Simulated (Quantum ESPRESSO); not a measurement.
## Short convergence ladders for BaTiO₃ (Amm2, 5 atoms in the cell)

```
BaTiO3
1.0
    4.00325     0.00000     0.00000
    0.00000     2.87691     2.88972
    0.00000    -2.87691     2.88972
Ba Ti O
1 1 3
Direct
  0.00000   0.01206   0.01206
  0.50000   0.51850   0.51850
  0.50000   0.97843   0.49135
  0.50000   0.49135   0.97843
  0.00000   0.48820   0.48820
```

Base method: LDA (PW92), PseudoDojo standard norm-conserving (LDA) pseudopotentials (plane waves; Quantum ESPRESSO).

Base settings: ecutwfc = 85 Ry; occupations = fixed; potentials = {Ba: Ba.upf, Ti: Ti.upf, O: O.upf}; K_POINTS = automatic 3 3 3 0 0 0; nbnd = 26; conv_thr = 1e-10 Ry; mixing_beta = 0.7.

The count of work is k-points × plane waves × bands × iterations; it is no time. Core times come from one kind of shared machine, to one figure; runs under 30 s give none.

**The k-point mesh**

Only quantities that move along the ladder and can be compared are tabulated.

| K_POINTS | free energy less the last step's (meV/atom) | pressure (GPa) | largest difference of a force vector from the last step's (eV/Å) | gap on the mesh (eV) | count of work / last | core time / last (rough) |
|---|---|---|---|---|---|---|
| automatic 2 2 2 0 0 0 | 85.04 | -10.23 | 2.052 | 1.985 | 0.026 | – |
| automatic 3 3 3 0 0 0 | 7.17 | -11.49 | 0.345 | 2.411 | 0.034 | – |
| automatic 5 5 5 0 0 0 | 0.00 | -11.57 | 0.008 | 2.248 | 0.12 | 0.1 |
| automatic 7 6 6 0 0 0 | 0.00 | -11.57 | 0.001 | 2.157 | 0.22 | 0.2 |
| automatic 8 8 8 0 0 0 | 0.00 | -11.57 | 0.000 | 2.105 | 0.45 | 0.4 |
| automatic 9 9 9 0 0 0 | 0.00 | -11.57 | 0.000 | 2.155 | 0.54 | 0.5 |
| automatic 11 11 11 0 0 0 | 0.00 | -11.57 | 0.000 | 2.139 | 1.0 | 1 |

Coarsest K_POINTS that holds the free energy within 5 meV/atom of the last step, with all finer ones: automatic 5 5 5 0 0 0, at 0.12 of the last step's count of work and about 0.1 of the last step's time; the step before is off by 7.2 meV/atom.

Coarsest K_POINTS that holds the pressure within 0.05 GPa of the last step, with all finer ones: automatic 5 5 5 0 0 0, at 0.12 of the last step's count of work and about 0.1 of the last step's time; the step before is off by 0.08 GPa.

Coarsest K_POINTS that holds the forces within 0.01 eV/Å of the last step, with all finer ones: automatic 5 5 5 0 0 0, at 0.12 of the last step's count of work and about 0.1 of the last step's time; the step before is off by 0.34 eV/Å.

The gap on the mesh jumps up and down from mesh to mesh; it is no smooth measure of convergence.

**The width of Fermi-Dirac smearing**

In this ladder: occupations = smearing; nbnd = default; smearing = fermi-dirac.

The mesh stays at the base's, so the ladder's end is converged at best in this setting alone.

Only quantities that move along the ladder and can be compared are tabulated; the gap is left out on so coarse a mesh.

```csv
degauss,free energy less the last step's (meV/atom),pressure (GPa),largest difference of a force vector from the last step's (eV/Å)
0.073499 Ry,-305.16,-4.10,2.028
0.036749 Ry,-27.10,-10.31,0.517
0.0147 Ry,-0.14,-11.48,0.009
0.0073499 Ry,0.00,-11.49,0.000
0.00147 Ry,0.00,-11.49,0.000
```

Widest degauss that holds the pressure within 1 GPa of the last step, with all finer ones: 0.0147 Ry; the step before is off by 1.2 GPa.

Widest degauss that holds the forces within 0.005 eV/Å of the last step, with all finer ones: 0.0073499 Ry; the step before is off by 0.009 eV/Å.

Widest degauss that holds the free energy within 2 meV/atom of the last step, with all finer ones: 0.0147 Ry; the step before is off by 27 meV/atom.

On the base run: the starting cell comes from a database of computed structures (which also holds hypothetical and non-ambient phases and stackings), without a prior relaxation at this level. Its lattice was rescaled by up to half a per cent. One atom was moved a little off its site on purpose. In the base run, with a pressure of about -11 GPa the cell is away from its equilibrium volume at this level. Another mesh or the band path of this cell gives a smaller gap, so this value is not converged in the mesh.
